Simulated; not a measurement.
Take WC (space group P-6m2, No. 187; relaxed with 0.1 eV smearing) as the base.

```
WC
1.0
    2.88431     0.00000     0.00000
   -1.44215     2.49788     0.00000
    0.00000     0.00000     2.81153
W C
1 1
Direct
  0.00000   0.00000   0.00000
  0.33333   0.66667   0.50000
```

Cartesian axes are those of the cell as printed.

All numbers come from plane-wave PAW DFT at the LDA level (unnamed code 420 eV), spin-orbit coupling left out.

Strains are applied to the cell and any free atomic positions relax.

One change was made to it. Results:

| quantity | base | after |
|---|---|---|
| energy relative to the base (free energy F) | 0 meV/atom | +0.6 meV/atom |
| pressure (mean of the normal stresses, compression positive) | 0.0 GPa | 2.0 GPa |

Q: Name the change that was made.
(A) uniaxial strain ε_xx = +2.50 %
(B) uniaxial strain ε_xx = +1.50 %
(C) uniaxial strain ε_xx = −3.00 %
(D) uniaxial strain ε_xx = −0.50 %

A: D, uniaxial strain ε_xx = −0.50 %. For comparison, the energy relative to the base in the other runs: uniaxial strain ε_xx = −3.00 % gives +23 meV/atom; uniaxial strain ε_xx = +2.50 % gives +14 meV/atom; uniaxial strain ε_xx = +1.50 % gives +5.2 meV/atom.

No phonon test of stability was made. The final runs are not spin-polarised.
